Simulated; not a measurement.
Input and output of a self-consistent single point for KCoF₃ (P1, 5 atoms in the cell) (unnamed code).

Method of the run: LDA (PW92), PAW files made with PBE (plane waves; the unnamed code).

The change in words: atoms moved at random. Reference geometry:
```xyz
5
Lattice="4.1299 0.0000 0.0000 0.0000 4.1299 0.0000 0.0000 0.0000 4.1299" Properties=species:S:1:pos:R:3 pbc="T T T"
K      0.0000     0.0000     0.0000
Co     2.0649     2.0649     2.0649
F      2.0649     2.0649     0.0000
F      0.0000     2.0649     2.0649
F      2.0649     0.0000     2.0649
```
Moments meant for the start (each program seeds them in its own way; μB, in the order of the atoms K Co F F F): 0.0 3.0 0.0 0.0 0.0.

Reference input (self-consistent single point, DFT, LDA (PW92), plane waves, PAW files made with PBE): basis.ecutwfc = 420 eV; kpoints.mp_grid.grid = 8 8 8; hamiltonian.xc = lda; hamiltonian.pseudopotentials = {kind: paw} (an earlier, softer set of the program's PAW files); magnetization.spin_polarized = true; scf.occupations.method = gaussian; scf.occupations.width = 0.05 eV. This run's input differs from it in these lines:

Unnamed-code input:
```diff
@@ -6,7 +6,7 @@
   atoms:
-    - { symbol: K, position: [0.000000, 0.000000, 0.000000] }
-    - { symbol: Co, position: [0.500000, 0.500000, 0.500000], spin: 3.0 }
-    - { symbol: F, position: [0.500000, 0.500000, 0.000000] }
-    - { symbol: F, position: [0.000000, 0.500000, 0.500000] }
-    - { symbol: F, position: [0.500000, 0.000000, 0.500000] }
+    - { symbol: K, position: [-0.011738, -0.007241, -0.002794] }
+    - { symbol: Co, position: [0.517860, 0.498266, 0.502973], spin: 3.0 }
+    - { symbol: F, position: [0.504472, 0.503698, 0.011056] }
+    - { symbol: F, position: [-0.008054, 0.510776, 0.486832] }
+    - { symbol: F, position: [0.497460, -0.005499, 0.501933] }
 basis:
```

Output (repeated stretches shortened):

```
SCF iter   1: F=—  HF=-8950.403059 eV  |F-HF|=—  |Δ(HF+E_count)|=         —  Δρ=3.09e-1 (↑1.25e-1 ↓3.09e-1)  dr2=8.65e1  dr2_m=1.09e1  M=0.638 μB ∫|m|=0.639 μB  β_m=0.30  ethr=3.10e-3  ⟨swp⟩=6.5  Hψ=67417  notcnv=0
Mixer restart at iter 1: flushing history
all-band conjugate gradients solve this SCF's bands
preconditioner: auto → Kerker (q_TF=auto, 2.550 Å⁻¹)
spin=Collinear: Kerker preconditioning applied to the charge; magnetization (m = ρ↑ − ρ↓) channel mixes plain (no charge-response kernel on spin).
   [... lines left out ...]
SCF iter  16: F=—  HF=-8942.279282 eV  |F-HF|=—  |Δ(HF+E_count)|=   2.62e-7  Δρ=9.82e-6 (↑3.25e-6 ↓9.82e-6)  dr2=6.84e-8  dr2_m=1.51e-8  M=3.000 μB ∫|m|=3.020 μB  β_m=0.89  ethr=1.17e-9  ⟨swp⟩=2.0  Hψ=27306  notcnv=0  defer=772
SCF iter  17: F=-8942.279281 eV  HF=-8942.279282 eV  |F-HF|=3.52e-8  |Δ(HF+E_count)|=   3.78e-9  Δρ=1.32e-5 (↑2.97e-6 ↓1.32e-5)  dr2=5.48e-8  dr2_m=2.67e-8  M=3.000 μB ∫|m|=3.020 μB  ethr=1.46e-10  ⟨swp⟩=8.8  Hψ=65948  notcnv=0
SCF 1 converged in 17 iterations: F = -8942.279281 eV  dr2 = 5.48e-8
Magnetization: 3.0000 μB (25.0000 up, 22.0000 down)
Absolute magnetization: 3.0199 μB (∫|ρ↑−ρ↓|, with the PAW one-centre terms)
Spin contamination: 0.0050 ħ² per cell (⟨S²⟩ above its minimum at these occupations)
Per-site moments (μB) at R_I (Å): [(-0.0010784635619352902, 1.1704630325427967), (2.503540755335652, 0.8083904220926353), (0.09530013301932204, 0.8383793307771659), (0.09667096489451918, 0.8083904220926353), (0.09525339746594699, 0.846089885510895)]
Free energy (F): -8942.279281 eV
Internal energy: -8942.271060 eV  (E = F + TS)
E sigma→0 (E₀):  -8942.275171 eV
Entropy (-TS):   -0.008222 eV (-1.644 meV/atom)
Fermi energy:    6.065607 eV
--- Forces (eV/Å), atoms counted from 1 ---
  atom   1  K      0.08290557     0.00505838     0.03547749
   [... lines left out ...]
  atom   5  F      0.05406805     0.17334224     0.07017774
--- Stress (GPa, compression-positive) ---
       -8.399611       0.045484       0.036369
        0.045486      -9.558428       0.009381
        0.036373       0.009379      -9.479167
  P = ⅓ Tr σ = -9.1457 GPa (-91.457 kbar)
  The stress holds the Pulay correction. Without it, at fixed plane waves, as pw.x and ABINIT print it: P = -9.6418 GPa
```

The run converged in 17 iterations. Against the reference run the free energy goes up by 9.3 meV/atom, the pressure goes from -9.73 to -9.15 GPa, the largest force goes from 0.000 to 0.598 eV/Å and the size of the net moment stays at 0.60 μB/atom.

The starting cell comes from a database of computed structures (which also holds hypothetical and non-ambient phases and stackings), without a prior relaxation at this level. Its lattice was rescaled by a random factor within 2.5 % of one. For this run, on top of that: atoms moved at random. With one magnetic atom in the cell only a parallel order is possible. With a pressure of about -9 GPa the cell is away from its equilibrium volume at this level. The unnamed code's pressure includes its estimate of the finite-basis (Pulay) stress.

Cost on one core of a shared machine: roughly 4 min.
